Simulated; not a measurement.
Cost and result by functional for the adsorption energy of NH2 on the 1x1 (100) surface of rock-salt MgO (cut with top plane Mg + O), one in a 2x2 cell, started at the site 'bridge Mg-O (span 2.1 Å)', in the program (plane waves, PAW). Single points on the PBE structure, on one kind of machine; costs are rough ratios of the slab run's core time (references not counted) to the cheapest single point. r2SCAN's cost holds its higher cutoff (500 against 420 eV). Differences are taken against r2SCAN for comparison alone: no measured value is at hand, so the table doesn't rank accuracy. The points keep PBE's geometry, so the relaxation of a polaron and the settling of charge on one site are left out.

Host crystal: rock-salt MgO, with a band gap (PBE, scalar-relativistic without spin-orbit coupling).

Slab: 35 atoms, 6.4 Å thick at the start under the adsorbate (thin: gaps and levels are the slab's own); k 3x3x1, smearing 0.01 eV, dipole-corrected; 16 atoms held, the rest relaxed; no symmetry held; spin-polarised, ending with about 1.0 μB a cell; orders that need a larger cell were not tried, no spin-orbit, no U, no dispersion correction. At the end it is bonded to Mg. In PBE it is, or lies within 0.03 eV of, the lowest of the starts that converged. These notes are the PBE run's. RPBE: The program's check for a lower electronic state was not made. r2SCAN: The program's check for a lower electronic state was not made. Adsorption energies are against NH3(g) − ½ H2(g). A negative adsorption energy means that the adsorbate is more stable on the surface than in its reference.

```json
[
 {"functional": "RPBE", "relative cost": "1", "adsorption energy (eV)": "2.07", "less r2SCAN (eV)": "0.19"},
 {"functional": "r2SCAN", "relative cost": "2", "adsorption energy (eV)": "1.88", "less r2SCAN (eV)": "0.00"},
 {"functional": "PBE (the relaxed run's value)", "relative cost": "–", "adsorption energy (eV)": "2.04", "less r2SCAN (eV)": "0.16"}
]
```

The values span 0.19 eV, while the single points' costs differ by a factor of roughly 2. Differences are of unrounded values.

The program is a first-principles code.
